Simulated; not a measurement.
A computed series for TaSi2: pressure series

The reference is TaSi$_{2}$ (space group P6_222, No. 180; a = 4.776 Å, c = 6.563 Å).

Cell and atoms are relaxed at each pressure.

All numbers come from an electronic-structure code, r2SCAN, PAW, cutoff 500 eV, spin-orbit coupling left out.

| P (GPa) | V (Å³/atom) |
|---|---|
| -2.00 | 14.558 |
| -1.00 | 14.480 |
| 0.30 | 14.383 |
| 0.70 | 14.354 |
| 1.49 | 14.297 |
| 3.00 | 14.192 |
| 5.00 | 14.058 |
| 7.49 | 13.900 |
| 9.99 | 13.751 |

Task: Fit a third-order Birch–Murnaghan equation of state.

Result: Least squares on P(V) = (3B₀/2)[(V₀/V)^(7/3) − (V₀/V)^(5/3)]·[1 + (3/4)(B₀′ − 4)((V₀/V)^(2/3) − 1)] gives V₀ = 14.41 Å³/atom, B₀ = 194 GPa and B₀′ = 4.3.

Load acts through the strain it causes; cell and atoms are relaxed under it. Whether these cells are dynamically stable was not tested. Competing high-pressure phases were not computed. All final runs are without spin polarisation. An odd electron count without spin: TaSi2.
